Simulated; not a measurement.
## Pressure series in SnO2

Start from SnO$_{2}$ in the rutile structure (space group P4_2/mnm, No. 136; a = 4.769 Å, c = 3.212 Å).

Cell and atoms are relaxed at each pressure.

Method: PBEsol (plane waves to 420 eV, PAW, scalar-relativistic without spin-orbit coupling).

```json
[
 {"variant": "base", "hole mass": "1.7 mₑ along c, 1.3 mₑ across (at Γ)", "band gap": "0.92 eV", "electron mass": "0.17 mₑ along c, 0.19 mₑ across (at Γ)", "lattice parameter a": "476.9 pm"},
 {"variant": "pressure −2 GPa", "hole mass": "–", "band gap": "0.81 eV", "electron mass": "0.16 mₑ along c, 0.18 mₑ across (at Γ)", "lattice parameter a": "479.1 pm"},
 {"variant": "pressure −1 GPa", "hole mass": "1.8 mₑ along c, 1.3 mₑ across (at Γ)", "band gap": "0.86 eV", "electron mass": "0.17 mₑ along c, 0.18 mₑ across (at Γ)", "lattice parameter a": "478.0 pm"},
 {"variant": "pressure 2.1 GPa", "hole mass": "1.7 mₑ along c, 1.3 mₑ across (at Γ)", "band gap": "1.03 eV", "electron mass": "0.17 mₑ along c, 0.19 mₑ across (at Γ)", "lattice parameter a": "474.8 pm"},
 {"variant": "pressure 4.5 GPa", "hole mass": "1.7 mₑ along c, 1.2 mₑ across (at Γ)", "band gap": "1.15 eV", "electron mass": "0.18 mₑ along c, 0.20 mₑ across (at Γ)", "lattice parameter a": "472.5 pm"},
 {"variant": "pressure 9 GPa", "hole mass": "1.6 mₑ along c, 1.2 mₑ across (at Γ)", "band gap": "1.37 eV", "electron mass": "0.19 mₑ along c, 0.21 mₑ across (at Γ)", "lattice parameter a": "468.6 pm"},
 {"variant": "pressure 15 GPa", "hole mass": "1.7 mₑ along c, 0.74 mₑ across (at Γ)", "band gap": "1.65 eV", "electron mass": "0.20 mₑ along c, 0.23 mₑ across (at Γ)", "lattice parameter a": "463.9 pm"},
 {"variant": "pressure 22.5 GPa", "hole mass": "1.1 mₑ along c, 0.90 mₑ across (at Γ)", "band gap": "1.97 eV", "electron mass": "0.21 mₑ along c, 0.24 mₑ across (at Γ)", "lattice parameter a": "458.9 pm"},
 {"variant": "pressure 30 GPa", "hole mass": "1.4 mₑ along c, 1.2 mₑ across (at Γ)", "band gap": "2.27 eV", "electron mass": "0.22 mₑ along c, 0.26 mₑ across (at Γ)", "lattice parameter a": "454.4 pm"}
]
```

Load acts through the strain it causes; cell and atoms are relaxed under it. Effective masses come from finite differences of ±0.01 Å⁻¹. No phonon test of stability was made. No other phases were tried under pressure.

The program is a quantum-chemistry and plane-wave code.
